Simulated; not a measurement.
Starting structure for a constructed model of the (111)B surface of zinc-blende GaAs, As-terminated, 2x2 O adatom at H3 (bottom of the slab: 3 H on 4 bottom sites).

```xyz
36
Lattice="8.1256 0.0000 0.0000 -4.0628 7.0370 0.0000 0.0000 0.0000 29.5000" Properties=species:S:1:pos:R:3 pbc="T T T"
Ga     2.0314     1.1728     9.7072
Ga     6.0942     1.1728     9.7072
Ga     0.0000     4.6913     9.7072
Ga     4.0628     4.6913     9.7072
As     0.0000     2.3457    10.5366
As     4.0628     2.3457    10.5366
As    -2.0314     5.8641    10.5366
As     2.0314     5.8641    10.5366
Ga     0.0000     2.3457    13.0245
Ga     4.0628     2.3457    13.0245
Ga    -2.0314     5.8641    13.0245
Ga     2.0314     5.8641    13.0245
As     0.0000     0.0000    13.8538
As     4.0628     0.0000    13.8538
As    -2.0314     3.5185    13.8538
As     2.0314     3.5185    13.8538
Ga     0.0000     0.0000    16.3418
Ga     4.0628     0.0000    16.3418
Ga    -2.0314     3.5185    16.3418
Ga     2.0314     3.5185    16.3418
As     2.0314     1.1728    17.1711
As     6.0942     1.1728    17.1711
As     0.0000     4.6913    17.1711
As     4.0628     4.6913    17.1711
Ga     2.0314     1.1728    19.6590
Ga     6.0942     1.1728    19.6590
Ga     0.0000     4.6913    19.6590
Ga     4.0628     4.6913    19.6590
As     0.0000     2.3457    20.4883
As     4.0628     2.3457    20.4883
As    -2.0314     5.8641    20.4883
As     2.0314     5.8641    20.4883
H      2.0314     1.1728     8.1172
H      6.0942     1.1728     8.1172
H      0.0000     4.6913     8.1172
O     -2.0314     3.5185    21.3828
```

The numbers are results of PBE (plane waves to 420 eV, PAW), not measurements.

Model: 36-atom slab, 13.3 Å thick at the start with caps and adatoms (thin: gaps and levels are the slab's own), 3x3x1 mesh, Fermi-Dirac 0.025 eV, dipole correction, 8 atoms held, the rest relaxed; held to the start's symmetry, so lower structures may exist; spin-polarised, no spin-orbit, no U. Held atoms (counted from 1): 9, 10, 11, 12, 13, 14, 15, 16.

Task: Which atoms move most when this structure relaxes, how far, and what energy is gained?

Result: the energy falls by 2.20 eV; 1 As–Ga bonds broke. In PBE it lies 0.12 eV a 1x1 cell over the lowest computed structure of the same composition (2x2 O adatom at T4). Moves over a fifth of the largest (Å, atoms counted from 1):

```csv
atom,Δx,Δy,Δz
Ga25,0.01,0.00,1.17
Ga4,0.00,0.00,0.51
As30,0.38,0.21,0.13
As31,0.01,-0.43,0.13
As29,-0.37,0.21,0.12
As21,0.00,0.00,0.28
As32,0.00,0.00,0.25
```

Path of the relaxation:

| step | E − E_final (eV) |
|---|---|
| 1 | 2.201 |
| 2 | 1.366 |
| 4 | 0.521 |
| 5 | 0.374 |
| 7 | 0.031 |
| 8 | 0.022 |
| 12 | 0.000 |
| 13 | 0.000 |
